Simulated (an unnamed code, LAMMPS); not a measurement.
Crystalline Si, 1000 atoms, one frame of classical dynamics at 100 K, cell scaled from the potential's lattice parameter to the PBE one and held. Cell 27.35 × 27.35 × 27.35 Å, Si1000, 1000 atoms. Prepared with modified Tersoff potential of Kumagai et al. (Si.tersoff.mod) run with LAMMPS: 30 ps at 100 K at fixed volume, last frame. The 60 atoms nearest one atom, with forces from the unnamed code with PBE, support functions at accuracy medium on the grid of 420 eV on the whole cell:

```
x (Å)        y       z  Fx (eV/Å)     Fy     Fz
------  ------  ------  ---------  -----  -----
0.000    0.000   0.000      -0.25   0.35  -0.03
1.327   -1.311  -1.399       0.17  -0.50  -0.14
1.363    1.405   1.328      -0.16  -0.18   0.15
-1.384  -1.358   1.359       0.14  -0.02   0.13
-1.336   1.433  -1.367       0.00  -0.23  -0.10
2.665   -2.740  -0.014       0.30   0.23  -0.06
2.699    2.721  -0.060       0.53   0.17  -0.03
2.713    0.062   2.714       0.35  -0.19   0.03
-2.751  -2.678  -0.054       0.27  -0.43   0.35
-2.733   0.035   2.722       0.14  -0.09   0.20
-2.749   2.716   0.002       0.15   0.69  -0.19
0.024   -2.695   2.771      -0.28  -0.12  -0.48
-2.738   0.096  -2.739       0.20  -0.16  -0.05
-0.064  -2.675  -2.803       0.66  -0.05   0.25
0.046    2.779   2.722      -0.31  -0.35  -0.09
2.721    0.003  -2.797       0.00   0.17   0.27
0.016    2.801  -2.764      -0.18   0.05   0.13
-1.361  -4.040  -1.404      -0.16  -0.22   0.01
-4.067  -1.325  -1.406      -0.59  -0.02  -0.35
4.066   -1.384   1.392       0.01   0.10  -0.14
-1.361  -1.260  -4.124      -0.47  -0.28  -0.30
1.415   -1.339   4.086      -0.19   0.08   0.17
-1.309   1.394   4.106      -0.36   0.12  -0.66
1.333   -4.104   1.390       0.30   0.03  -0.05
-4.112   1.365   1.337      -0.13  -0.04   0.12
4.106    1.339  -1.396       0.11   0.25  -0.21
-1.343   4.113   1.379      -0.30  -0.16  -0.32
1.353    1.424  -4.128       0.28  -0.11   0.02
1.371    4.145  -1.365       0.03  -0.07  -0.44
0.023   -5.426  -0.067      -0.34  -0.08   0.35
0.040    0.065   5.431       0.35  -0.43   0.33
5.453   -0.014   0.023      -0.08   0.03  -0.02
0.011    5.481  -0.007      -0.14  -0.11   0.10
0.003    0.069  -5.481      -0.01  -0.08  -0.40
-5.482  -0.009  -0.032       0.37  -0.05   0.08
-1.347  -4.117   4.057      -0.21  -0.12   0.07
4.096   -4.061  -1.402      -0.14  -0.39   0.22
1.397   -4.038  -4.122      -0.43  -0.39   0.10
4.104    4.101   1.291      -0.13  -0.15   0.03
1.387    4.146   4.031       0.16   0.24   0.53
-4.095  -4.110   1.305       0.17   0.42   0.08
-4.081  -1.373   4.103       0.13   0.23  -0.16
4.086   -1.390  -4.121       0.10   0.04   0.02
4.099    1.403   4.108       0.25  -0.26  -0.31
-4.104   4.133  -1.424       0.01  -0.40   0.46
-4.110   1.387  -4.152      -0.07   0.14   0.27
-1.349   4.168  -4.151      -0.16  -0.13   0.16
-2.670  -2.714   5.428      -0.04  -0.28   0.21
5.457    2.709   2.637       0.13   0.33   0.66
-5.417  -2.739   2.719      -0.30   0.02  -0.27
-2.694   2.750   5.431      -0.20   0.12  -0.18
-5.431   2.747   2.737      -0.48  -0.16  -0.44
-2.740   5.436   2.741       0.06   0.28  -0.22
-2.721  -5.453  -2.755      -0.16   0.11   0.30
2.723   -2.770   5.449       0.14   0.32   0.24
2.754    2.794   5.423       0.10   0.14   0.14
2.715   -2.697  -5.503      -0.05   0.11  -0.61
-2.777  -5.481   2.680       0.50   0.18   0.08
2.786    5.476   2.686      -0.01   0.14   0.26
2.767   -5.452   2.757      -0.41  -0.02  -0.16
```
